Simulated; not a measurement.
## A computed series for SnO2: response to strain

Base system: SnO₂ in the rutile structure (space group P4_2/mnm, No. 136; a = 4.828 Å, c = 3.238 Å). Axes: x, y, z lie along a, b, c of the conventional cell.

Strains are applied to the cell and any free atomic positions relax.

Method: PBE/PAW, no spin-orbit coupling.

Notes on the quantities. energy relative to the base: free energy F; pressure: mean of the normal stresses, compression positive.

```tsv
variant	energy relative to the base	band gap	pressure
base	0 meV/atom	0.68 eV	0.00 GPa
uniaxial strain ε_xx = −1.80 %	+2.7 meV/atom	0.85 eV	3.02 GPa
uniaxial strain ε_xx = −1.20 %	+1.2 meV/atom	0.79 eV	1.97 GPa
uniaxial strain ε_xx = −0.60 %	+0.3 meV/atom	0.73 eV	0.97 GPa
```

No phonon test of stability was made.
